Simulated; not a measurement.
CuI under load (space group P6_3mc), PBEsol with spin-orbit coupling, rigid bands. Condition of this run: biaxial stress xx = yy = -1 GPa (compression positive) (the target of the relaxation). Band gap 1.04 eV, N_c = 1.41e18 cm⁻³ and N_v = 2.00e19 cm⁻³ at 300 K, conductivity masses along x (a = (4.24, 0.00, 0.00) Å; b = (-2.12, 3.67, 0.00) Å; c = (0.00, 0.00, 6.84) Å) of 0.154 mₑ (electrons) and 0.777 mₑ (holes). Take k_BT = 0.02585 eV.

Find the intrinsic carrier density and the intrinsic Fermi level.

n_i = √(N_c N_v) exp(−E_g/2k_BT) = 5.31e18 × exp(−20.11) = 9.8e9 cm⁻³. The level lies (k_BT/2) ln(N_v/N_c) = 34 meV from mid-gap (positive towards the conduction band). Each 0.1 eV added to the gap lowers n_i by a factor of 6.9.

A film of it is 8 nm thick, with its normal along the direction named. Estimate the confinement energies in an infinite well.

ħ²π²/(2m t²) = 0.376 eV·nm²/(m/mₑ × t²) gives 38.2 meV for electrons and 7.56 meV for holes, so the gap would widen to about 1.09 eV. Finite barriers and nonparabolic bands lower this, and with several valleys or bands the heaviest mass along the normal sets the lowest level, not this average.

What thermal injection velocity √(2k_BT/πm) limits a ballistic channel along the direction named?

1.37e7 cm/s for electrons and 6.10e6 cm/s for holes, a ratio of √(m_h/m_e) = 2.25, for dilute carriers.

Rigid bands with the computed gap; masses take one relaxation time for all states.
